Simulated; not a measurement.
A self-consistent single point of HfO₂ (P4_2/nmc, 6 atoms in the cell) with the unnamed code.

Computed with PBE0, PAW files made with PBE (plane waves; the unnamed code).

```
CELL_PARAMETERS angstrom
      3.58079     0.00000     0.00000
      0.00000     3.58079     0.00000
      0.00000     0.00000     5.20496
ATOMIC_POSITIONS crystal
  Hf 0.50000 0.50000 0.50000
  Hf 0.00000 0.00000 0.00000
  O  0.00000 0.50000 0.69721
  O  0.00000 0.50000 0.19721
  O  0.50000 0.00000 0.80279
  O  0.50000 0.00000 0.30279
```

Reference input (self-consistent single point, DFT, PBE0, plane waves, PAW files made with PBE): basis.ecutwfc = 420 eV; kpoints.mp_grid.grid = 5 5 4; hamiltonian.xc = pbe0; hamiltonian.pseudopotentials = {kind: paw} (the program's default PAW files); scf.occupations.method = gaussian; scf.occupations.width = 0.01 eV. This run's input differs from it in these lines:

Unnamed-code input:
```diff
@@ -14,3 +14,3 @@
 basis:
-  ecutwfc: 420.0
+  ecutwfc: 250.0
 kpoints:
```

The program printed (abridged):

```
   [... inner SCF lines left out ...]
SCF 1 stopped early in 5 iterations: F = -33717.224386 eV  dr2 = 7.54e-5
Functional: x = 0.75 pbe(κ = 0.804, μ = 0.2195149727645171) + 0.25 exact, c = pbe(β = 0.06672455060314922)
Exchange kernel: α = 0.2500, full range, Wigner–Seitz truncation, v(0) = 12118.3730 eV·Å³, q-mesh 5×5×4, nearest image of the exchange supercell L = 17.90 Å, …
SCF 2 stopped early in 5 iterations: F = -33713.041128 eV  dr2 = 6.84e-6
hybrid outer 1: dexx = +3.978e-2 eV, tail = 1.20e-3 eV
   [... lines left out ...]
hybrid outer 2: dexx = +5.277e-6 eV, tail = 4.99e-7 eV, Δε = 1.09e-2 eV (about 5.92e-4 eV left of the loop's levels), ΔF = 2.10e-3 eV/Å (tail 1.60e-3)
Exchange kernel: α = 0.2500, full range, Wigner–Seitz truncation, v(0) = 12118.3730 eV·Å³, q-mesh 5×5×4, nearest image of the exchange supercell L = 17.90 Å, …
SCF 4 converged in 2 iterations: F = -33713.040095 eV  dr2 = 1.11e-9
hybrid outer 3: dexx = +8.593e-9 eV, tail = 2.61e-9 eV, Δε = 2.03e-4 eV (about 3.13e-5 eV left of the loop's levels), ΔF = 4.08e-5 eV/Å (tail 3.88e-5)
hybrid SCF converged: 3 outer / 12 inner (+5 warm-up), last move |dexx| = 8.59e-9 eV, tail = 2.61e-9 eV
Stability not checked (fock_operator)
Free energy (F): -33713.040095 eV
Frozen-core exchange: fock
Internal energy: -33713.040095 eV  (E = F + TS)
E sigma→0 (E₀):  -33713.040095 eV
Fermi energy:    15.634051 eV
--- Forces (eV/Å), atoms counted from 1 ---
  atom   1  Hf     0.00000000     0.00000000    -0.00000000
  atom   2  Hf     0.00000000     0.00000000    -0.00000000
  atom   3  O      0.00000000     0.00000000     0.39413291
  atom   4  O      0.00000000     0.00000000     0.39413291
  atom   5  O      0.00000000     0.00000000    -0.39413291
  atom   6  O      0.00000000     0.00000000    -0.39413291
--- Stress (GPa, compression-positive) ---
        3.047355       0.000000       0.000000
        0.000000       3.047355       0.000000
        0.000000       0.000000       1.524791
  P = ⅓ Tr σ = 2.5398 GPa (25.398 kbar)
  The stress holds the Pulay correction. Without it, at fixed plane waves, as pw.x and ABINIT print it: P = -91.6872 GPa
```

The run converged, with 17 iterations in all over 4 SCF loops. Against the reference run the free energy rises by 1.29 eV/atom, the pressure goes from -0.92 to 2.54 GPa, the largest force goes from 0.008 to 0.394 eV/Å and the gap on the mesh goes from 7.095 to 7.044 eV.

The starting cell comes from a database of computed structures (which also holds hypothetical and non-ambient phases and stackings), without a prior relaxation at this level. Its lattice was rescaled by a random factor within 2.5 % of one. Spin-orbit coupling is off. The unnamed code's pressure includes its estimate of the finite-basis (Pulay) stress. Without the estimate this run gives -91.69 GPa. The cutoff lies below the one recommended for these files.
